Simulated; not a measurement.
The reference is CdSe in the wurtzite structure (space group P6_3mc, No. 186).

```
CELL_PARAMETERS angstrom
      4.38288     0.00000     0.00000
     -2.19144     3.79568     0.00000
      0.00000     0.00000     7.15467
ATOMIC_POSITIONS crystal
  Cd 0.66667 0.33333 0.00047
  Cd 0.33333 0.66667 0.50047
  Se 0.66667 0.33333 0.62473
  Se 0.33333 0.66667 0.12473
```

Cartesian axes are those of the cell as printed.

Method: PBE/PAW, without spin-orbit coupling, earlier PAW set.

Strains are applied to the cell and any free atomic positions relax; under biaxial strain the out-of-plane vector relaxes too.

One change was made to it. Results:

```csv
quantity,base,after
volume per atom,29.76 Å³,30.15 Å³
width of the top valence band,1.56 eV,1.52 eV
```

**Question.** Which of these changes matches the shifts?
A. biaxial strain +1.14 %, plane normal [001], relaxed out of plane
B. isotropic strain −1.01 %
C. isotropic strain +2.78 %
D. isotropic strain −0.65 %

**Answer.** A, biaxial strain +1.14 %, plane normal [001], relaxed out of plane. For comparison, the volume per atom in the other runs: isotropic strain −1.01 % gives 28.86 Å³; isotropic strain +2.78 % gives 32.31 Å³; isotropic strain −0.65 % gives 29.18 Å³.

The levels and masses belong to the bands next to the band gap. Stability against distortions was not tested.
